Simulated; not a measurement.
Adsorption energy and surface dipole of Cl on the 1x1 (110) surface of NiAl (cut with top plane Al + Ni), one in a 1x1 cell, started at the site 'hollow Al-Al-Ni', worked from the runs' numbers; total energies count from the potentials' own zero.

Host crystal: NiAl, a metal or without a clear band gap (PBE).

These are PBE (plane waves to 420 eV, PAW) values and carry that method's errors.

Model: 9-atom slab, 6.3 Å thick at the start under the adsorbate (thin: gaps and levels are the slab's own), 10x8x1 mesh, Fermi-Dirac 0.1 eV, dipole correction, 4 atoms held, the rest relaxed; start symmetry kept, larger cells not searched; no spin (magnetic order not tried), no spin-orbit, no U, no dispersion correction. At the end it is bonded to 2 Al + Ni. In PBE it is, or lies within 0.03 eV of, the lowest of the starts that converged.

| quantity | value |
|---|---|
| slab with the adsorbate | -26592.789 eV |
| clean slab, same cell and mesh | -25511.804 eV |
| reference, ½ Cl2(g) | -1079.444 eV |
| area of the cell | 11.83 Å² |
| change of the step from the bottom to the top vacuum level | -0.005 eV |

Task: What is the adsorption energy against this reference?

Result: E(slab + adsorbate) − E(slab) − E(reference) = -1.54 eV, so in this state the adsorbate is more stable than in the reference, at a coverage of 8.45 a nm².
